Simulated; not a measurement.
```xyz
32
Lattice="4.2147 0.0000 0.0000 0.0000 4.2147 0.0000 0.0000 0.0000 46.5316" Properties=species:S:1:pos:R:3 pbc="T T T"
Zn     0.0000     0.0000     0.1713
Se     2.1074     0.0000     1.5487
Zn     2.1074     2.1074     2.9206
Se     0.0000     2.1074     4.2866
Zn     0.0000     0.0000     5.6533
Se     2.1074     0.0000     7.0191
Zn     2.1074     2.1074     8.3847
Se     0.0000     2.1074     9.7500
Zn     0.0000     0.0000    11.1153
Se     2.1074     0.0000    12.4806
Zn     2.1074     2.1074    13.8459
Se     0.0000     2.1074    15.2111
Zn     0.0000     0.0000    16.5764
Se     2.1074     0.0000    17.9417
Zn     2.1074     2.1074    19.3070
Se     0.0000     2.1074    20.6727
Zn     0.0000     0.0000    22.0384
Se     2.1074     0.0000    23.4052
Zn     2.1074     2.1074    24.7711
Se     0.0000     2.1074    26.1430
Zn     0.0000     0.0000    27.5204
Te     2.1074     0.0000    29.1181
Zn     2.1074     2.1074    30.7109
Te     0.0000     2.1074    32.3093
Zn     0.0000     0.0000    33.9089
Te     2.1074     0.0000    35.5099
Zn     2.1074     2.1074    37.1117
Te     0.0000     2.1074    38.7134
Zn     0.0000     0.0000    40.3144
Te     2.1074     0.0000    41.9140
Zn     2.1074     2.1074    43.5124
Te     0.0000     2.1074    45.1052
```

Calculation: PBE (plane waves to 420 eV, PAW). Spin–orbit coupling is left out; with elements this heavy it can move edges by tenths of an eV. Its k-point mesh 6×6×1, Fermi–Dirac width 0.01 eV.

Q: This cell holds two materials in layers. Name them, and give its gap and band alignment.

A: A (001) superlattice of 10 double layers of ZnSe and 6 of ZnTe (both in the zinc blende type), in-plane lattice that of InP; the cell holds Zn16Se10Te6. Offsets are the edge of ZnTe less that of ZnSe.
| Property | Result |
|---|---|
| strain of bulk ZnSe held on this lattice, in plane and along the normal | +3.97 %, then -4.65 % |
| strain of bulk ZnTe held on this lattice, in plane and along the normal | -3.55 %, then +3.65 % |
| PBE gap of the superlattice over the mesh and listed points off it | 0.62 eV |
| valence offset, ZnTe less ZnSe (PBE) | +0.53 eV |
| conduction offset, ZnTe less ZnSe (PBE) | +0.80 eV |
| alignment (PBE) | type II (staggered) |
